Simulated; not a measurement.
**(Ga,In)N: Ga₅In₃N₈**

A 16-atom cell of (Ga,In)N started in the wurtzite structure, site fractions Ga 0.625, In 0.375, short-range order -0.24 in the first shell of the mixed sites (0 is random, a negative value favours unlike neighbours), space group P1 at the end.

The mixing enthalpy is taken against the end members in the wurtzite type, relaxed in the same cell and mesh.

Values marked by level come from PBE (plane waves to 420 eV, PAW); HSE06 (plane waves to 420 eV, PAW). Geometries and values that name no level are of the first. Scalar-relativistic, without spin–orbit coupling; PBE gaps are too small against experiment. Its k-point mesh 3×4×4, Fermi–Dirac width 0.01 eV. HSE06 ran on meshes of its own (2×3×3); its edges and gaps are taken over the mesh and over extra points off it, mostly where PBE has its edges.

The volume per atom comes out as 13.22 Å³. The Ga–N bonds is 1.982 Å on average, from 1.946 to 2.027 (20) and the In–N bonds is 2.170 Å on average, from 2.148 to 2.198 (12). The mixing enthalpy per site of the mixed sublattice comes out as 49 meV and the departure of the mean lattice parameter from Vegard's line is under 0.15 %, inside the noise of the relaxations. The PBE gap over the mesh and listed points off it is 0.74 eV, the HSE06 gap (2×3×3 mesh) comes out as 1.83 eV and the gap bowing from this cell (HSE06) is 0.9 eV.

```xyz
16
Lattice="6.7192 0.0002 0.0002 0.0002 5.7938 0.0015 0.0002 0.0014 5.4352" Properties=species:S:1:pos:R:3 pbc="T T T"
Ga     0.0029     1.9438    -0.0060
In     3.3489     1.9538    -0.0076
Ga     1.6456     4.7752    -0.0059
In     5.0910     4.8408    -0.0099
In     1.6371     0.9281     2.7078
Ga     5.0686     1.0080     2.7231
Ga     3.3652     3.8879     2.7238
Ga    -0.0008     3.8291     2.7106
N     -0.1125     1.9952     1.9744
N      3.4572     1.9901     2.1684
N      1.6715     4.6624     1.9824
N      5.0547     4.8629     2.1882
N      1.5562     0.8713     4.8911
N      5.1566     1.0649     4.6823
N      3.2601     3.9767     4.6845
N      0.1156     3.7715     4.6963
```
